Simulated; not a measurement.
System: HoIr₂ (Fd-3m, No. 227). Method: PBEsol (plane waves, PAW).

Settings: plane-wave cutoff 500 eV, 14×14×14 k mesh, Fermi–Dirac smearing 0.1 eV, spin-polarised start, scalar-relativistic PAW data made under PBE.

Cell (relaxed at this level):

```cif
data_Ho2Ir4
_chemical_formula_sum 'Ho2 Ir4'
_space_group_name_H-M_alt 'P 1'
_space_group_IT_number 1
_cell_length_a 5.28467
_cell_length_b 5.28467
_cell_length_c 5.28467
_cell_angle_alpha 60.000
_cell_angle_beta 60.000
_cell_angle_gamma 60.000
loop_
_space_group_symop_operation_xyz
  'x, y, z'
loop_
_atom_site_label
_atom_site_type_symbol
_atom_site_fract_x
_atom_site_fract_y
_atom_site_fract_z
_atom_site_occupancy
Ho1 Ho 0.75000 0.75000 0.75000 1
Ho2 Ho 0.50000 0.50000 0.50000 1
Ir1 Ir 0.12500 0.62500 0.12500 1
Ir2 Ir 0.12500 0.12500 0.12500 1
Ir3 Ir 0.62500 0.12500 0.12500 1
Ir4 Ir 0.12500 0.12500 0.62500 1
```

Q: Give the computed magnetic moment (largest site, within a sphere).

A: 
- magnetic moment (largest site, within a sphere): 3.67 μB

The run finds no gap.

Note: the magnetic order was assumed, not searched for or taken from measurement; the 4f shell is treated without U or exact exchange, so its levels and filling can be wrong.

Moments are spin moments.

Spin–orbit coupling is not included.

Static lattice: no zero-point or thermal effects.

The result took about 15 core-minutes (a rough figure).

The program is a code for electronic structure.
